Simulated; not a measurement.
The starting structures come from a database of crystals and need not be the phases stable at ambient conditions.

Evanescent states of Se (R-3, not sure to be the ambient phase, 6 atoms a cell, 25.2 Å³ an atom) along the normal of (110)

Level of theory: r2SCAN (plane waves, PAW).

The gap is the functional's own. No spin-orbit coupling. Mid-gap values are interpolated on the energy grid.

Energies count from the valence-band top; κ is the least over a 8×6 mesh across the current.

```
E (eV)  κ (1/Å)  where
------  -------  -----
0.04      0.043  off Γ
0.12      0.075  off Γ
0.20      0.086  off Γ
0.28      0.095  off Γ
0.36        [?]  off Γ
0.44        [?]  off Γ
0.52        [?]  off Γ
0.60        [?]  off Γ
0.68        [?]  off Γ
0.76        [?]  off Γ
0.84        [?]  off Γ
0.92        [?]  off Γ
1.00      0.096  off Γ
1.08      0.087  off Γ
1.16      0.070  off Γ
1.24      0.023  off Γ
```

Task: Fill in the missing entries.

Result: 
- 0.36, κ (1/Å): 0.102
- 0.44, κ (1/Å): 0.107
- 0.52, κ (1/Å): 0.111
- 0.60, κ (1/Å): 0.113
- 0.68, κ (1/Å): 0.112
- 0.76, κ (1/Å): 0.111
- 0.84, κ (1/Å): 0.108
- 0.92, κ (1/Å): 0.103
